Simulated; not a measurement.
# MgTe: pressure series

Start from MgTe in the wurtzite structure (space group P6_3mc, No. 186).

```
CELL_PARAMETERS angstrom
      4.60888     0.00000     0.00000
     -2.30444     3.99141     0.00000
      0.00000     0.00000     7.50008
ATOMIC_POSITIONS crystal
  Mg 0.33333 0.66667 0.99978
  Mg 0.66667 0.33333 0.49978
  Te 0.33333 0.66667 0.37622
  Te 0.66667 0.33333 0.87622
```

Cell and atoms are relaxed at each pressure.

All numbers come from PBE (PAW; 420 eV plane waves; no SOC).

Computed cases, in order: 0 GPa (base); pressure 4.5 GPa; pressure 9 GPa; pressure 15 GPa; pressure 22.5 GPa; pressure 30 GPa.

Problem. Between which two neighbouring cases does the space group change?

Solution. Between pressure 15 GPa (P6_3mc (No. 186)) and pressure 22.5 GPa (P6_3/mmc (No. 194)). The whole series: 0 GPa (base): P6_3mc (No. 186); pressure 4.5 GPa: P6_3mc (No. 186); pressure 9 GPa: P6_3mc (No. 186); pressure 15 GPa: P6_3mc (No. 186); pressure 22.5 GPa: P6_3/mmc (No. 194); pressure 30 GPa: P6_3/mmc (No. 194).

From pressure 22.5 GPa on, the axis ratios lie over 15 % from the base's, so the cell there is far from its starting form. Load acts through the strain it causes; cell and atoms are relaxed under it. Whether these cells are dynamically stable was not tested. Tetrahedral semiconductors of this kind turn to denser phases somewhere between about 1 and 50 GPa; those were not computed, so compressed cells here can lie past the real transition. Along this pressure series the structure jumps between pressure 15 GPa and pressure 22.5 GPa; cells beyond that are another form of it.
